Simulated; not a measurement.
## Response to strain in Cs2AgBiBr6

Start from Cs2AgBiBr6 (space group Fm-3m, No. 225; a = 11.3430 Å). Axes: x, y, z lie along the cube axes.

Strains are applied to the cell and any free atomic positions relax; under biaxial strain the out-of-plane vector relaxes too.

Method: r2SCAN, without spin-orbit coupling.

Notes on the quantities. energy relative to the base: free energy F. smallest direct gap: the smallest at a few points along each cell's standard band path, not over the whole zone; the path changes with the space group, so shifts of a few hundredths of an eV between cells may partly come from the sampling.

```csv
case,shortest interatomic distance,smallest direct gap,energy relative to the base,gap character
base,2.814 Å,2.70 eV,0 meV/atom,"indirect, X → L"
"biaxial strain −4.07 %, plane normal [001], relaxed out of plane",2.652 Å,2.60 eV,+22 meV/atom,"indirect, X → N"
"biaxial strain −0.96 %, plane normal [110], relaxed out of plane",2.772 Å,2.70 eV,+0.8 meV/atom,"indirect, X → R"
isotropic strain −3.34 %,2.693 Å,?,?,"indirect, X → L"
uniaxial strain ε_yy = −0.57 %,2.789 Å,?,+0.2 meV/atom,"indirect, M → N"
uniaxial strain ε_zz = −3.52 %,2.668 Å,?,+7.0 meV/atom,"indirect, M → N"
uniaxial strain ε_zz = +0.39 %,2.813 Å,2.70 eV,+0.1 meV/atom,"indirect, X → N"
```

Question: Some entries are withheld; estimate them.

Answer: 
- isotropic strain −3.34 %, smallest direct gap: 2.75 eV
- isotropic strain −3.34 %, energy relative to the base: +33 meV/atom
- uniaxial strain ε_yy = −0.57 %, smallest direct gap: 2.71 eV
- uniaxial strain ε_zz = −3.52 %, smallest direct gap: 2.74 eV

Spin-orbit coupling, missing from the scalar runs, can matter with Bi. Whether these cells are dynamically stable was not tested. Labels are those of the standard path for the cell's own space group.
